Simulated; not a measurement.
A structure of (Ge)2/(ZnS)18 zinc blende (110) superlattice on Ge (the substrate's cell is 0.3 % off cubic on its mesh, so the two in-plane strains differ) off equilibrium:

```
CELL_PARAMETERS angstrom
      4.07765     0.00000     0.00000
      0.00000     5.75065     0.00000
      0.00000     0.00000    37.41878
ATOMIC_POSITIONS crystal
  Ge 0.00000 0.00000 0.00000
  Ge 0.50000 0.25000 0.00000
  Ge 0.50000 0.50000 0.05449
  Ge 0.00000 0.75000 0.05449
  Zn 0.00000 0.00000 0.10648
  S  0.50000 0.25000 0.10648
  Zn 0.50000 0.50000 0.15598
  S  0.00000 0.75000 0.15598
  Zn 0.00000 0.00000 0.20548
  S  0.50000 0.25000 0.20548
  Zn 0.50000 0.50000 0.25499
  S  0.00000 0.75000 0.25499
  Zn 0.00000 0.00000 0.30449
  S  0.50000 0.25000 0.30449
  Zn 0.50000 0.50000 0.35399
  S  0.00000 0.75000 0.35399
  Zn 0.00000 0.00000 0.40349
  S  0.50000 0.25000 0.40349
  Zn 0.50000 0.50000 0.45299
  S  0.00000 0.75000 0.45299
  Zn 0.00000 0.00000 0.50249
  S  0.50000 0.25000 0.50249
  Zn 0.50000 0.50000 0.55199
  S  0.00000 0.75000 0.55199
  Zn 0.00000 0.00000 0.60150
  S  0.50000 0.25000 0.60150
  Zn 0.50000 0.50000 0.65100
  S  0.00000 0.75000 0.65100
  Zn 0.00000 0.00000 0.70050
  S  0.50000 0.25000 0.70050
  Zn 0.50000 0.50000 0.75000
  S  0.00000 0.75000 0.75000
  Zn 0.00000 0.00000 0.79950
  S  0.50000 0.25000 0.79950
  Zn 0.50000 0.50000 0.84900
  S  0.00000 0.75000 0.84900
  Zn 0.00000 0.00000 0.89850
  S  0.50000 0.25000 0.89850
  Zn 0.50000 0.50000 0.94801
  S  0.00000 0.75000 0.94801
```

Level of theory: PBE (plane waves to 420 eV, PAW). Scalar-relativistic, without spin–orbit coupling. Its k-point mesh 8×6×1, Fermi–Dirac width 0.01 eV.

Q: What forces act on the atoms (eV/Å, in the order given), and what is the pressure?

A: 
| atom | Fx | Fy | Fz |
|---|---|---|---|
| Ge1 | 0.000 | -0.377 | 0.255 |
| Ge2 | 0.000 | -0.068 | 0.006 |
| Ge3 | 0.000 | -0.377 | -0.255 |
| Ge4 | 0.000 | -0.068 | -0.006 |
| Zn5 | 0.000 | 0.216 | -0.162 |
| S6 | 0.000 | 0.156 | -0.017 |
| Zn7 | 0.000 | 0.369 | 0.025 |
| S8 | 0.000 | -0.253 | 0.147 |
| Zn9 | 0.000 | 0.233 | -0.001 |
| S10 | 0.000 | -0.285 | -0.050 |
| Zn11 | 0.000 | 0.286 | 0.010 |
| S12 | 0.000 | -0.271 | 0.019 |
| Zn13 | 0.000 | 0.261 | 0.000 |
| S14 | 0.000 | -0.268 | -0.008 |
| Zn15 | 0.000 | 0.270 | 0.002 |
| S16 | 0.000 | -0.267 | 0.003 |
| Zn17 | 0.000 | 0.266 | 0.000 |
| S18 | 0.000 | -0.267 | -0.001 |
| Zn19 | 0.000 | 0.267 | 0.000 |
| S20 | 0.000 | -0.267 | 0.000 |
| Zn21 | 0.000 | 0.267 | 0.000 |
| S22 | 0.000 | -0.267 | 0.000 |
| Zn23 | 0.000 | 0.267 | 0.000 |
| S24 | 0.000 | -0.267 | 0.000 |
| Zn25 | 0.000 | 0.267 | 0.000 |
| S26 | 0.000 | -0.267 | 0.000 |
| Zn27 | 0.000 | 0.266 | 0.000 |
| S28 | 0.000 | -0.267 | 0.001 |
| Zn29 | 0.000 | 0.270 | -0.002 |
| S30 | 0.000 | -0.267 | -0.003 |
| Zn31 | 0.000 | 0.261 | 0.000 |
| S32 | 0.000 | -0.268 | 0.008 |
| Zn33 | 0.000 | 0.286 | -0.010 |
| S34 | 0.000 | -0.271 | -0.019 |
| Zn35 | 0.000 | 0.233 | 0.001 |
| S36 | 0.000 | -0.285 | 0.050 |
| Zn37 | 0.000 | 0.369 | -0.025 |
| S38 | 0.000 | -0.253 | -0.147 |
| Zn39 | 0.000 | 0.216 | 0.162 |
| S40 | 0.000 | 0.156 | 0.017 |

Pressure: -3.15 GPa.
